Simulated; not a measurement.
Step by step: energy change on adding H to slab B from H2 (gas)

Subject: the energy change on adding H to slab B from H2 (gas). Reaction: cell B + 1/2 H2 (gas) → cell A. Negative: the products are lower in energy.

A: a slab of TiAl (P4/mmm) cut along (101), 9 atoms, rectangular cell of 2.82 × 4.96 Å (14.0 Å²), symmetry Pm, 8.0 Å thick under 16 Å of vacuum, in-plane vectors held at the crystal's; planes from bottom to top: TiAl × 4 | H, its two faces unlike (dipole correction applied); added, foreign or displaced atoms, above the top plane: H bound to 2 Ti at 1.94 Å and 1 Al at 1.96 Å; against B it holds H more, on a cell with two atoms a plane. Spin state of A with PBE: run without spin.

B: a slab of TiAl (P4/mmm) cut along (101), 8 atoms, rectangular cell of 2.82 × 4.96 Å (14.0 Å²), symmetry P2/m, 7.1 Å thick under 16 Å of vacuum, in-plane vectors held at the crystal's; planes from bottom to top: TiAl × 4; all atoms within 0.5 Å of the crystal's sites, so no reconstruction; spin state with PBE: run without spin.

The program with PAW potentials; structures come from PBE relaxations, nuclei static, no net charge. The program runs with its default PAW set. A dispersion term (D3(BJ), or D4 for r2SCAN) was computed beside these levels and is taken off wherever the name lacks it. Cell A has symmetry Pm and got no random move, so less symmetric positions, which may lie lower, weren't tried.

Total energies of the cells in eV, at zero smearing width. They compare only within one column; the weights balance every element.

```tsv
cell	atoms	weight	PBE
A: TiAl(101) slab with H	9	+1	-12165.70115
B: TiAl(101) slab	8	−1	-12148.93042
H2 (gas)	2	−1/2	-31.74439
```

PBE: (-12165.70115) − (-12148.93042) − 1/2 × (-31.74439) = -0.899 eV.

What follows from the PBE value: Per mole of the reaction as written, -0.899 eV × 96.485 = -86.7 kJ.
